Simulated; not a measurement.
```xyz
32
Lattice="0.0000 -6.4635 -6.1654 0.0000 6.5131 -6.2175 7.4961 -0.0248 6.1914" Properties=species:S:1:pos:R:3 pbc="T T T"
Si     1.9425    -1.1226    -5.7089
Si     7.4785     2.1732     0.3986
Si     7.5136    -4.3151     0.4246
Si     5.4907    -1.0022     0.2893
Si     3.7480     2.2361    -5.9542
C      3.7480     2.2606     0.4948
Si     2.0054    -1.0022     0.2893
Si     5.5536    -1.1226    -5.7089
Si     3.7480    -2.1875    -0.8171
Si     2.1603     1.3104    -0.2174
Si     1.8720     1.0428    -6.6400
Si     0.0236     4.4235    -6.5525
Si     5.3358     1.3104    -0.2174
Si     5.6240     1.0428    -6.6400
Si     3.7480    -2.4186    -6.4532
Si    -0.0236    -2.0648    -6.5265
C      3.7480    -2.2239    -2.8219
Si     2.0135     1.0357    -2.5962
Si     1.9241     1.1714    -8.9956
Si     0.0360    -2.1624    -2.6876
Si     5.4825     1.0357    -2.5962
Si     5.5719     1.1218     3.3873
Si     3.7480     4.2866    -2.6398
Si    -0.0360    -2.1376    -8.8790
Si     2.1327    -1.2287    -3.3414
Si     7.5871     2.0758     2.7491
Si     7.4050     2.1006    -3.4423
Si     5.5884    -1.1040     2.6599
Si     3.7480     2.1986    -3.6088
Si     3.7480    -4.0539    -3.6460
Si     1.9077    -1.0544    -9.7229
Si     5.3633    -1.2287    -3.3414
```

The mixing enthalpy is taken against the end members in the hexagonal diamond (lonsdaleite) type (which need not be the stable form of Si and C), relaxed in the same cell and mesh.

Levels used, each named beside its values: PBE (plane waves to 420 eV, PAW); HSE06 (plane waves to 420 eV, PAW). Geometries and values that name no level are of the first. Spin–orbit coupling is left out; PBE gaps are too small against experiment. Its k-point mesh 3×3×3, Fermi–Dirac width 0.01 eV. HSE06 ran on meshes of its own (2×2×2); its edges and gaps are taken over the mesh and over extra points off it, mostly where PBE has its edges.

Problem. Give the composition and order of this alloy cell, and its volume, bond lengths, mixing enthalpy and gap.

Solution. A 32-atom cell of (Si,C) started in the hexagonal diamond (lonsdaleite) structure, site fractions Si 0.938, C 0.062, short-range order -0.07 in the first shell of the mixed sites (0 is random, a negative value favours unlike neighbours), space group Cm at the end.
| Item | Value |
|---|---|
| volume per atom | 18.82 Å³ |
| Si–Si bonds | 2.359 Å on average, from 2.302 to 2.399 (56) |
| C–Si bonds | 1.986 Å on average, from 1.948 to 2.030 (8) |
| mixing enthalpy per site of the mixed sublattice | 60 meV |
| departure of the mean lattice parameter from Vegard's line | -0.6 % |
| PBE gap over the mesh and listed points off it | 0.44 eV |
| HSE06 gap (2×2×2 mesh) | 0.99 eV |
